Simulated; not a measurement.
A structure of (SiC)8/(GaN)12 zinc blende (110) superlattice on SiC (GaN held in this type, which need not be the stable form) off equilibrium:

```xyz
40
Lattice="3.0971 0.0000 0.0000 0.0000 4.3798 0.0000 0.0000 0.0000 32.1966" Properties=species:S:1:pos:R:3 pbc="T T T"
Si     0.0000     0.0000     0.0000
C      1.5485     1.0950     0.0000
Si     1.5485     2.1899     1.5485
C      0.0000     3.2848     1.5485
Si     0.0000     0.0000     3.0971
C      1.5485     1.0950     3.0971
Si     1.5485     2.1899     4.6456
C      0.0000     3.2848     4.6456
Si     0.0000     0.0000     6.1941
C      1.5485     1.0950     6.1941
Si     1.5485     2.1899     7.7426
C      0.0000     3.2848     7.7426
Si     0.0000     0.0000     9.2912
C      1.5485     1.0950     9.2912
Si     1.5485     2.1899    10.8397
C      0.0000     3.2848    10.8397
Ga     0.0000     0.0000    12.4393
N      1.5485     1.0950    12.4393
Ga     1.5485     2.1899    14.0900
N      0.0000     3.2848    14.0900
Ga     0.0000     0.0000    15.7407
N      1.5485     1.0950    15.7407
Ga     1.5485     2.1899    17.3914
N      0.0000     3.2848    17.3914
Ga     0.0000     0.0000    19.0421
N      1.5485     1.0950    19.0421
Ga     1.5485     2.1899    20.6928
N      0.0000     3.2848    20.6928
Ga     0.0000     0.0000    22.3435
N      1.5485     1.0950    22.3435
Ga     1.5485     2.1899    23.9942
N      0.0000     3.2848    23.9942
Ga     0.0000     0.0000    25.6449
N      1.5485     1.0950    25.6449
Ga     1.5485     2.1899    27.2956
N      0.0000     3.2848    27.2956
Ga     0.0000     0.0000    28.9463
N      1.5485     1.0950    28.9463
Ga     1.5485     2.1899    30.5970
N      0.0000     3.2848    30.5970
```

Calculation: PBE (plane waves to 420 eV, PAW). Spin–orbit coupling is left out. Its k-point mesh 8×6×1, Fermi–Dirac width 0.01 eV.

Q: What forces act on the atoms (eV/Å, in the order given), and what is the pressure?

A: 
| atom | Fx | Fy | Fz |
|---|---|---|---|
| Si1 | 0.000 | -0.023 | -0.795 |
| C2 | 0.000 | -1.452 | 0.693 |
| Si3 | 0.000 | -0.214 | -0.138 |
| C4 | 0.000 | -0.226 | -0.327 |
| Si5 | 0.000 | 0.118 | 0.000 |
| C6 | 0.000 | -0.002 | 0.081 |
| Si7 | 0.000 | -0.022 | -0.012 |
| C8 | 0.000 | -0.014 | -0.052 |
| Si9 | 0.000 | -0.022 | 0.012 |
| C10 | 0.000 | -0.014 | 0.052 |
| Si11 | 0.000 | 0.118 | 0.000 |
| C12 | 0.000 | -0.002 | -0.081 |
| Si13 | 0.000 | -0.214 | 0.138 |
| C14 | 0.000 | -0.226 | 0.327 |
| Si15 | 0.000 | -0.023 | 0.795 |
| C16 | 0.000 | -1.452 | -0.693 |
| Ga17 | 0.000 | -0.696 | 0.474 |
| N18 | 0.000 | 2.209 | -1.021 |
| Ga19 | 0.000 | -0.425 | 0.120 |
| N20 | 0.000 | 0.791 | 0.235 |
| Ga21 | 0.000 | -0.705 | -0.001 |
| N22 | 0.000 | 0.639 | -0.068 |
| Ga23 | 0.000 | -0.604 | 0.012 |
| N24 | 0.000 | 0.632 | 0.020 |
| Ga25 | 0.000 | -0.636 | 0.001 |
| N26 | 0.000 | 0.628 | -0.009 |
| Ga27 | 0.000 | -0.626 | 0.001 |
| N28 | 0.000 | 0.628 | 0.003 |
| Ga29 | 0.000 | -0.626 | -0.001 |
| N30 | 0.000 | 0.628 | -0.003 |
| Ga31 | 0.000 | -0.636 | -0.001 |
| N32 | 0.000 | 0.628 | 0.009 |
| Ga33 | 0.000 | -0.604 | -0.012 |
| N34 | 0.000 | 0.632 | -0.020 |
| Ga35 | 0.000 | -0.705 | 0.001 |
| N36 | 0.000 | 0.639 | 0.068 |
| Ga37 | 0.000 | -0.425 | -0.120 |
| N38 | 0.000 | 0.791 | -0.235 |
| Ga39 | 0.000 | -0.696 | -0.474 |
| N40 | 0.000 | 2.209 | 1.021 |

Pressure: 6.15 GPa.
